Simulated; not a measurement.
Start of a relaxation of Mo 2H (hh) (in a parent form that need not be the stable one):

```
CELL_PARAMETERS angstrom
      2.83550     0.00000     0.00000
     -1.41775     2.45561     0.00000
      0.00000     0.00000     4.63035
ATOMIC_POSITIONS crystal
  Mo 0.00000 0.00000 0.00000
  Mo 0.33333 0.66667 0.50000
```

The numbers are results of PBE (plane waves to 420 eV, PAW), not measurements. Scalar-relativistic, without spin–orbit coupling; the runs are not spin-polarised. Its k-point mesh 21×21×11, Fermi–Dirac width 0.05 eV.

Held fixed: nothing of the cell; free forces relaxed under 0.01 eV/Å.

What does it relax into, and how much energy is released?

The energy falls by 0.063 eV, and the end has space group P6_3/mmc, which the start had and the run cannot lower.

```
CELL_PARAMETERS angstrom
      2.75646     0.00000     0.00000
     -1.37823     2.38716     0.00000
      0.00000     0.00000     4.89849
ATOMIC_POSITIONS crystal
  Mo 0.00000 0.00000 0.00000
  Mo 0.33333 0.66667 0.50000
```
